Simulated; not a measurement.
A 96-atom cell of N on the O site in polar orthorhombic HfO2, charge +1, off equilibrium (a step of a relaxation). The numbers are results of PBE, PAW (plane waves to 420 eV), not measurements. 2×2×2 shifted k-points, no spin polarisation. The relaxation began from the geometry relaxed at the charge before, with small random moves.

```
96
Lattice="10.588 0.000 0.000 0.000 10.138 0.000 0.000 0.000 10.202" Properties=species:S:1:pos:R:3 pbc="T T T"
Hf     0.136     1.303     1.352
Hf     2.471     1.333     3.878
Hf     2.875     3.775     1.341
Hf     5.125     3.727     3.883
O      0.718     0.346     3.152
N      1.103     2.918     0.161
O      1.411     2.774     2.618
O      1.935     0.377     0.582
O      3.384     4.738     3.163
O      3.814     2.368     0.023
O      4.081     2.360     2.584
O      4.630     4.729     0.583
Hf     0.164     1.320     6.423
Hf     2.510     1.234     8.960
Hf     2.845     3.729     6.442
Hf     5.126     3.721     8.952
O      0.729     0.319     8.235
O      1.215     2.728     5.189
O      1.428     2.722     7.779
O      1.938     0.341     5.686
O      3.373     4.745     8.243
O      3.861     2.346     5.136
O      4.081     2.347     7.684
O      4.586     4.712     5.714
Hf     0.213     6.453     1.350
Hf     2.475     6.410     3.872
Hf     2.831     8.776     1.316
Hf     5.129     8.792     3.866
O      0.708     5.429     3.167
O      1.233     7.850     0.051
O      1.429     7.804     2.600
O      2.044     5.552     0.683
O      3.367     9.809     3.123
O      3.895     7.437     0.026
O      4.086     7.432     2.575
O      4.556     9.825     0.545
Hf     0.182     6.415     6.420
Hf     2.502     6.435     8.968
Hf     2.822     8.769     6.387
Hf     5.145     8.769     8.962
O      0.731     5.431     8.252
O      1.228     7.798     5.148
O      1.437     7.802     7.700
O      1.944     5.414     5.697
O      3.372     9.795     8.197
O      3.879     7.398     5.130
O      4.078     7.426     7.686
O      4.571     9.793     5.666
Hf     5.464     1.341     1.323
Hf     7.762     1.342     3.868
Hf     8.108     3.678     1.332
Hf    10.408     3.725     3.879
O      6.008     0.342     3.123
O      6.471     2.702     0.043
O      6.723     2.728     2.595
O      7.213     0.317     0.581
O      8.660     4.713     3.140
O      9.096     2.321     0.040
O      9.359     2.326     2.600
O      9.971     4.660     0.620
Hf     5.460     1.339     6.411
Hf     7.743     1.328     8.955
Hf     8.095     3.705     6.406
Hf    10.380     3.737     8.888
O      5.998     0.334     8.224
O      6.510     2.716     5.144
O      6.717     2.725     7.694
O      7.222     0.333     5.684
O      8.635     4.721     8.242
O      9.154     2.338     5.140
O      9.350     2.313     7.677
O      9.878     4.713     5.718
Hf     5.486     6.424     1.329
Hf     7.777     6.410     3.874
Hf     8.110     8.768     1.318
Hf    10.415     8.788     3.876
O      6.014     5.416     3.141
O      6.528     7.783     0.045
O      6.733     7.792     2.596
O      7.280     5.397     0.592
O      8.663     9.794     3.127
O      9.184     7.374     0.050
O      9.380     7.418     2.598
O      9.866     9.777     0.572
Hf     5.476     6.412     6.414
Hf     7.772     6.416     8.959
Hf     8.108     8.778     6.407
Hf    10.409     8.771     8.952
O      6.011     5.418     8.243
O      6.519     7.793     5.142
O      6.726     7.793     7.691
O      7.226     5.404     5.683
O      8.655     9.779     8.240
O      9.167     7.407     5.146
O      9.367     7.395     7.691
O      9.873     9.790     5.691
```

Which atoms (counted from 1) feel the largest forces, and how much energy is released by the end of this relaxation?


```json
[
 {"atom": "Hf14", "Fx": "0.15", "Fy": "0.65", "Fz": "0.01", "size (eV/Å)": "0.66"},
 {"atom": "Hf3", "Fx": "-0.38", "Fy": "-0.26", "Fz": "-0.20", "size (eV/Å)": "0.49"},
 {"atom": "N6", "Fx": "0.28", "Fy": "0.41", "Fz": "0.02", "size (eV/Å)": "0.49"},
 {"atom": "Hf2", "Fx": "0.13", "Fy": "0.44", "Fz": "-0.04", "size (eV/Å)": "0.46"},
 {"atom": "O45", "Fx": "0.21", "Fy": "-0.35", "Fz": "-0.08", "size (eV/Å)": "0.42"}
]
```
Relaxation lowers the energy by 0.87 eV.
